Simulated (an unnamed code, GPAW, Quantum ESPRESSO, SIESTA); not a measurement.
**Code comparison for SrGe₃Pd (I4mm, 5 atoms in the cell)**

Self-consistent single point.

```xyz
5
Lattice="-2.2408 2.2408 5.1448 2.2408 -2.2408 5.1448 2.2408 2.2408 -5.1448" Properties=species:S:1:pos:R:3 pbc="T T T"
Sr     0.0000     0.0000    10.2751
Ge     0.0000     0.0000     4.1127
Ge     0.0000     2.2408     2.6048
Ge     2.2408     0.0000     2.6048
Pd     0.0000     0.0000     6.6172
```

Shared settings, as the unnamed code writes them: kpoints.mp_grid.grid = 4 4 4; scf.occupations.method = gaussian; scf.occupations.width = 0.1 eV. Potentials and cutoffs stand in the table.

```
code                                                                                                                                      model  pressure (GPa)  largest force (eV/Å)       cutoff
----------------  -----------------------------------------------------------------------------------------------------------------------------  --------------  --------------------  -----------
SIESTA            GGA PBEsol, numerical atomic orbitals TZP, PseudoDojo PBEsol standard norm-conserving potentials (rewritten from UPF to PSML)            2.43                 0.316  grid 350 Ry
unnamed                                                                                                         PBEsol, PAW files made with PBE           -2.42                 0.256      default
GPAW                                                                                      PBEsol, GPAW PAW datasets PBEsol (made by gpaw-setup)           -2.30                 0.271       550 eV
Quantum ESPRESSO                                                          PBEsol, PseudoDojo standard norm-conserving (PBESOL) pseudopotentials           -2.36                 0.257        85 Ry
```

Size of the force on each atom (eV/Å): Sizes of forces hide their directions.

| code | Sr1 | Ge2 | Ge3 | Ge4 | Pd5 |
|---|---|---|---|---|---|
| SIESTA | 0.267 | 0.316 | 0.228 | 0.228 | 0.129 |
| unnamed code | 0.049 | 0.256 | 0.204 | 0.204 | 0.102 |
| GPAW | 0.057 | 0.271 | 0.217 | 0.217 | 0.107 |
| Quantum ESPRESSO | 0.050 | 0.257 | 0.200 | 0.200 | 0.093 |

On the unnamed code's run: spin polarisation is off.

The spread over the programs that give each value: pressure within 4.85 GPa; largest force within 0.060 eV/Å.

SIESTA uses small atom-centred bases, whose incompleteness enters pressures, forces and empty levels differently from a plane-wave cutoff. The unnamed code's pressure is given at a fixed set of plane waves, as the other plane-wave codes print theirs; with its correction for the finite basis it is -2.39 GPa. In the pressure, SIESTA (by 4.79) lies more than 1 GPa from the median of the plane-wave programs. In the force vectors, SIESTA (by 0.231) lies more than 0.08 eV/Å from the median of the plane-wave programs.

On the base mesh (6 6 6) the same programs gave: the unnamed code pressure -1.83 GPa; Quantum ESPRESSO pressure -1.76 GPa; GPAW pressure -1.69 GPa; SIESTA pressure 3.16 GPa.

The values differ from the base mesh's, so the mesh still matters here: the table compares the programs at equal settings.

The starting cell comes from a database of computed structures (which also holds hypothetical and non-ambient phases and stackings), without a prior relaxation at this level.

Left out of this page: CP2K (on another mesh); FLEUR (with a known weakness of the program).

Keys are those of the unnamed code.
